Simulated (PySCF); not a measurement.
PySCF 2.14.0, PBE/def2-tzvp, df: Si(Me)3(OH) (C[Si](C)(C)O), 15 atoms. The geometry is a generated start, not checked to be a minimum at this level.

```
Property                                      Result
-------------------------------  -------------------
task                             energy and gradient
method                                           pbe
basis                                      def2-tzvp
two-electron scheme                  density fitting
mol.max_memory                              16000 MB
mf.init_guess                        minao (default)
mf.DIIS                              CDIIS (default)
mf.diis_space                            8 (default)
mf.conv_tol                          1e-09 (default)
basis functions (base settings)                  221
grid points (base settings)                   173696
```

It runs on a single node (Arm Neoverse V2, 96 cores on 1 socket, no SMT, 1 L3 cache group).

Wall times, medians of two to five repeats, each run alone on the node (launch to exit). Processes are pinned to neighbouring cores unless said otherwise. Build: PyPI wheel: OpenMP (GNU), a bundled serial OpenBLAS 0.3.3 under its C layer, NumPy's threaded OpenBLAS held to generic ARMv8 kernels, libcint, Libxc. Other compilers and libraries give other times. Scratch files lie in a memory file system.

All on 32 threads, 1 BLAS thread. Base settings, kept where nothing else is said: mf.grids.level = 3 (default), mf.grids.prune = nwchem_prune (default), mf.small_rho_cutoff = 0 (default) (mf.grids.atom_grid not set). The candidates, on 32 cores each, agree within 1.0 meV/atom in energy, 10 meV/Å in forces (largest component):
A. mf.grids.level = 2
B. mf.grids.atom_grid = 99×590
C. mf.grids.prune = treutler_prune
D. mf.grids.level = 7
E. the base settings
F. mf.grids.atom_grid = 75×302
G. mf.small_rho_cutoff = 1e-07
H. mf.grids.atom_grid = 50×194

Task: Which of these settings finishes first?

Result: H and A, at 3.2 s to 3.3 s, level within 8 % or the scatter of repeats. At the other end D takes 4.7× as long.

| candidate | wall time | repeats | Fock builds (products with the orbital Hessian counted alike) |
|---|---|---|---|
| H | 3.2 s | 3 runs within 4 % | 13 |
| A | 3.3 s | 3 runs within 1 % | 13 |
| C | 3.9 s | 3 runs within 1 % | 13 |
| G | 3.9 s | 3 runs within 3 % | 13 |
| E | 4.2 s | 3 runs within 1 % | 13 |
| F | 4.8 s | 3 runs within 3 % | 13 |
| B | 8.6 s | 3 runs within 3 % | 13 |
| D | 15 s | 2 runs within 2 % | 13 |

From the slowest to the fastest: The grid goes from 934840 to 99120 points and the exchange-correlation step from 8.8 to 1.2 s.
